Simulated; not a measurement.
A periodic model of amorphous Si$_{24}$O$_{45}$N$_{2}$:

```xyz
71
Lattice="10.0620 0.0611 -0.0501 0.0611 10.3996 -0.2703 -0.0501 -0.2703 10.2509" Properties=species:S:1:pos:R:3 pbc="T T T"
Si     6.9721     4.3857     7.3466
Si     1.7848     6.8519     6.1280
Si     0.4857     7.9731     3.7908
Si     3.8215     3.4788     3.1789
Si     6.6135     0.2923     4.8984
Si     9.4523     5.8406     7.3074
Si     1.5074     9.0313     0.8405
Si     0.9236     1.4100     5.0633
Si     9.0907     2.6341     3.0969
Si     5.2008     5.3927     9.6488
Si     7.3257    10.1044     9.8282
Si     1.6150     3.9664     6.7092
Si     5.2705     2.7550     5.7024
Si     8.9946     5.4767     2.8193
Si     3.0379     0.5335     2.8009
Si     9.2181     8.3060     8.8655
Si     5.4312     8.9118     3.4828
Si     5.8425     5.9809     2.4525
Si     2.6260     4.0664     9.3460
Si     1.1386     3.8899     1.6854
Si     9.4552     9.9048     6.0376
Si     2.8998     7.0081     8.9218
Si     7.2190     0.6385     2.0743
Si     6.9974     1.4691     7.4624
O      5.5754     6.2263     0.8442
O      6.0676     0.3555     0.8600
O      3.8012     1.9671     2.4834
O      2.0832     5.6067     9.1733
O      0.2308     8.7906     9.9973
O      7.6412     2.1686     2.5066
O      8.4515     0.2751     1.0094
O      2.6589     8.2119    -0.0169
O      7.9720     5.5012     6.7480
O      0.2068     4.3775     7.4504
O      2.4319     7.6099     7.4466
O      0.5202     0.5474     6.4158
O      7.2355     0.7091     8.8255
O      5.4199     1.6967     7.0367
O      9.5366     6.7803     3.6068
O      7.7387     2.9065     7.4507
O      2.5372     3.3120     7.8892
O      4.1440     9.7331     2.8211
O      2.0626     0.7247     4.1373
O      6.3210     1.9050     4.7655
O      9.4047     9.1245     7.4358
O      2.3534     4.1267     2.7814
O      2.3257     5.3041     6.0590
O      1.3573     2.8849     5.5455
O      7.4674     5.6164     2.3663
O      2.1018     0.0774     1.5191
O      1.7594     3.6118     0.2096
O      0.2457     2.5665     2.0499
O      3.9642     3.0824     4.8106
O      5.5428     9.6058     5.0704
O      6.4985     4.8526     8.8192
O      9.5404     1.5603     4.2396
O      5.0133     4.5286     2.8211
O      0.1625     6.7440     6.3211
O      9.3489     6.6956     8.6960
O      7.7849     0.3635     6.2466
O      0.9656     8.4175     2.2867
O      9.6167     9.1161     4.6300
O      4.1886     4.1014     9.7802
O      1.8440     7.6652     4.7038
O      4.4814     6.6142     8.8061
O      5.7630     4.1966     6.2710
O      0.0685     5.1407     1.6853
O      9.0248     4.1222     3.7685
O      7.6526     8.6083     9.2794
N      5.4800     7.3002     3.3606
N      6.9259    10.0152     3.1042
```

All values below come from PBE, scalar-relativistic without spin-orbit coupling (plane waves to 420 eV, PAW).

The cell was made by melting and quenching with the CHGNet potential and then relaxed with DFT. O and N atoms were pushed apart under 1.9 Å during the dynamics, to hinder bonds among them. The hot cell started wider than the set density and was brought back towards it in steps. It is the lowest in DFT energy of 2 quenches. It is a model cell: composition and starting density were chosen by hand, and all elements were melted together. No dispersion term was used. Its density started from a set value of 2.20 and ended at 2.20 g/cm³. The quench (nominally 480 K/ps over its main leg) was far faster than any real one, so the model tends to hold more defects than a real film. One small periodic cell is one sample of the glass; other quenches scatter about these values. The volume was held where the preparation left it and the shape relaxed, at a PBE pressure of 0.0 GPa.

Bonds are counted up to Si-Si 2.60 Å, Si-O 1.98 Å, Si-N 2.18 Å, O-O 1.58 Å, O-N 1.64 Å, N-N 1.70 Å. Two cations that share two anions don't count as bonded, nor two that share one unless they lie closer than Si-Si 2.38 Å.

Task: Give the coordination numbers, mean bond lengths and angles.

Result: 
* **Mean coordination of Si by anions**: 4.00 (24 with 4)
* **Mean coordination of O**: 2.02 (44 with 2, 1 with 3)
* **Mean coordination of N**: 2.50 (1 with 2, 1 with 3)
* **Mean Si-O bond**: 1.647 Å (spread 0.039 Å, 91 counted)
* **Mean Si-N bond**: 1.707 Å (spread 0.099 Å, 5 counted)
* **Bond angle at Si**: mean 109.4°, spread 6.5°
* **Bond angle at O**: mean 132.8°, spread 19.6°

Task: Which atoms depart from the most common coordination of their element?

Result: O60 has 3 (Si5 1.79 Å, Si24 1.82 Å, Si21 1.82 Å); the two N atoms differ, so N has no most common coordination: N70 has 2 and N71 has 3 (Si5 1.69 Å, Si23 1.69 Å, Si17 1.90 Å).

Task: List the pairs of like atoms that count as bonded by the rules above.

Result: There are none by these rules.
